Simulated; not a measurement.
Reference: HgTe (P3_221), PBEsol, rigid bands (plane waves, PAW, scalar-relativistic); axes and stresses refer to this cell.

```yaml
crystal:
  lattice:
    - [4.51231, 0.00000, 0.00000]
    - [-2.25616, 3.90778, 0.00000]
    - [0.00000, 0.00000, 10.15551]
  atoms:
    - { symbol: Hg, position: [0.64321, 0.64321, 0.00000] }
    - { symbol: Hg, position: [0.35679, 0.00000, 0.66667] }
    - { symbol: Hg, position: [0.00000, 0.35679, 0.33333] }
    - { symbol: Te, position: [0.54134, 0.54134, 0.50000] }
    - { symbol: Te, position: [0.45866, 0.00000, 0.16667] }
    - { symbol: Te, position: [0.00000, 0.45866, 0.83333] }
```

* **hole mass along x**: 0.58 mₑ
* **band gap**: 0.34 eV
* **electron mass along x**: 0.49 mₑ

Question: Change: functional r2SCAN on the same cell. What happens to hole mass along x, band gap, electron mass along x?

Answer: hole mass along x moves little, to 0.60 mₑ; band gap goes up to 0.55 eV; electron mass along x shrinks to 0.34 mₑ.

Masses are for dilute carriers at 300 K, harmonic means over directions unless an axis is named. Spin-orbit coupling is left out unless a row names it; without it the gap and masses of crystals with these elements can be far off. 

HgTe (P3_221) is not the form stable at room temperature and pressure; it is a metastable, high-pressure, high- or low-temperature or hypothetical form.
